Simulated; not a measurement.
## Amorphous C96

The cell was made by melting and quenching with the CHGNet potential and then relaxed with DFT. The hot cell started wider than the set density and was brought back towards it in steps. It is the lowest in DFT energy of 2 quenches. It is a model cell: composition and starting density were chosen by hand, and all elements were melted together. No dispersion term was used. It was annealed in between by ab initio MD, 161 steps of 1.0 fs from 2475 K.

Computed with PBE, scalar-relativistic without spin-orbit coupling (plane waves to 420 eV, PAW). Geometry, pressure, stress and energy are those of the PBE run. Its sampling: a 2×2×2 Γ-centred mesh; Fermi-Dirac width 0.01 eV; collinear spin, started from moments on atoms (the moments died out). The levels at the Fermi energy are partly filled. A closed spacing in one fast-quenched cell at PBE doesn't show the material to be a metal.

```json
{
  "number_of_atoms_in_the_cell": "96",
  "Density (held, not predicted)": "1.89 g/cm³",
  "volume_per_atom": "10.54 Å³",
  "Pressure on a 2×2×2 Γ-centred mesh": "-3.86 GPa",
  "Largest force and stress component on that mesh (the relaxation ran on one k-point at (1/4, 1/4, 1/4))": "0.22 eV/Å and 3.9 GPa",
  "Energy relative to graphite (lowest mix at this level among the phases computed, not always the ambient ones)": "0.634 eV/atom",
  "Gap on a 2×2×2 Γ-centred mesh (PBE)": "within the smearing (under twice its width)",
  "net_moment": "0.00 μB"
}
```

Bonds are counted up to C-C 1.76 Å.

```
Property                                               Result
----------------------  -------------------------------------
Mean coordination of C   3.02 (1 with 2, 92 with 3, 3 with 4)
Mean C-C bond           1.454 Å (spread 0.055 Å, 145 counted)
Bond angle at C                     mean 118.9°, spread 13.6°
```

Its density started from a set value of 1.89 g/cm³. The quench (nominally 410 K/ps over its main leg) was far faster than any real one, so the model tends to hold more defects than a real film. A cell of this size samples the disorder only roughly. The volume was held where the preparation left it and the shape relaxed, at a PBE pressure of -3.9 GPa (tension). Stress components on the final sampling reach 3.9 GPa. On a 2×2×2 Γ-centred mesh force components of up to 0.22 eV/Å stay, since the relaxation ran on one k-point at (1/4, 1/4, 1/4).
